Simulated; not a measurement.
Starting geometry of a relaxation of a model of amorphous Zr20O42Sn, as a machine-learned potential (CHGNet) left it. It is a model cell: composition and starting density were chosen by hand, and all elements were melted together.

```
CELL_PARAMETERS angstrom
      9.33342     0.00000     0.00000
      0.00000     9.33342     0.00000
      0.00000     0.00000     9.33342
ATOMIC_POSITIONS crystal
  Zr 0.36403 0.33882 0.68456
  Zr 0.81645 0.01782 0.07456
  Zr 0.90658 0.86256 0.75925
  Zr 0.33006 0.02466 0.55699
  Zr 0.87466 0.35253 0.16166
  Zr 0.66542 0.71437 0.19186
  Zr 0.36475 0.88302 0.20970
  Zr 0.98469 0.17785 0.56218
  Zr 0.55082 0.91554 0.85861
  Zr 0.06942 0.81892 0.42059
  Zr 0.04306 0.53361 0.66105
  Zr 0.70562 0.94059 0.46373
  Zr 0.41449 0.42726 0.02634
  Zr 0.07995 0.62112 0.08517
  Zr 0.28399 0.72336 0.80741
  Zr 0.20033 0.24888 0.29193
  Zr 0.74385 0.52927 0.50514
  Zr 0.57449 0.25557 0.36791
  Zr 0.70282 0.23800 0.75188
  Zr 0.16752 0.08580 0.94311
  O  0.28235 0.54819 0.67693
  O  0.51602 0.69264 0.84269
  O  0.73409 0.16020 0.51135
  O  0.87182 0.58768 0.13970
  O  0.60471 0.53655 0.07218
  O  0.29019 0.28385 0.89923
  O  0.67276 0.09511 0.92124
  O  0.81977 0.64151 0.70284
  O  0.91977 0.93905 0.53280
  O  0.53941 0.39860 0.83323
  O  0.49319 0.13979 0.70170
  O  0.45238 0.69393 0.23570
  O  0.35219 0.24497 0.47172
  O  0.31830 0.90850 0.96070
  O  0.17922 0.07290 0.71774
  O  0.72138 0.42435 0.31916
  O  0.10306 0.77532 0.65340
  O  0.05484 0.63295 0.86854
  O  0.56833 0.40196 0.55541
  O  0.67169 0.71878 0.42152
  O  0.98564 0.28247 0.35422
  O  0.75858 0.80002 0.94028
  O  0.25179 0.09065 0.15678
  O  0.57202 0.90363 0.10318
  O  0.97778 0.61149 0.46105
  O  0.14192 0.78921 0.20613
  O  0.86520 0.38037 0.62789
  O  0.97934 0.17118 0.06623
  O  0.13322 0.33447 0.63060
  O  0.72468 0.18302 0.19945
  O  0.00348 0.92964 0.94616
  O  0.39946 0.87018 0.69211
  O  0.13718 0.06803 0.42961
  O  0.28733 0.84622 0.42680
  O  0.41665 0.32974 0.21947
  O  0.88801 0.10895 0.75062
  O  0.80985 0.38403 0.92086
  O  0.82728 0.88931 0.26163
  O  0.69141 0.90195 0.67992
  O  0.29174 0.59744 0.99765
  O  0.50775 0.02236 0.38026
  O  0.11490 0.41922 0.15779
  Sn 0.70022 0.57247 0.88011
```

Computed with PBE, scalar-relativistic without spin-orbit coupling (plane waves to 420 eV, PAW). Sampling: the zone centre alone; Fermi-Dirac width 0.02 eV; no spin polarisation. The cell may change its volume and shape.

Cut-offs for bonds: Zr-Zr 3.41 Å, Zr-O 2.84 Å, Zr-Sn 3.23 Å, O-O 1.58 Å, O-Sn 2.46 Å, Sn-Sn 3.06 Å. Two cations that share two anions don't count as bonded, nor two that share one unless they lie closer than Zr-Zr 3.32 Å, Zr-Sn 3.15 Å, Sn-Sn 2.97 Å.

Problem. What does the relaxation do?

Solution. The energy falls by 28 meV/atom in 26 steps, and the largest force component goes from 0.64 to 0.029 eV/Å. Self-consistency was reached. The volume changes by -2.6 %, to 791.7 Å³ (the energy change holds a step of up to some meV/atom where a fresh plane-wave basis is taken at the new cell). Stress components of up to 0.0 GPa stay. Mean coordination at one set of cut-offs (metal atoms count anions alone where O, N, F or Cl are present): Zr 6.80 to 6.95, O 3.38 to 3.45, Sn 6.00 to 6.00.

Problem. Which 6 atoms move most, and how (Å, apart from the cell's own change and a common shift)?

Solution. 
```tsv
atom	dx	dy	dz
O57	1.00	0.80	0.16
O37	0.56	0.69	-0.20
Zr7	-0.29	-0.63	-0.48
O32	-0.02	-0.59	-0.29
O38	0.00	0.52	-0.35
Zr17	-0.54	-0.09	0.27
```
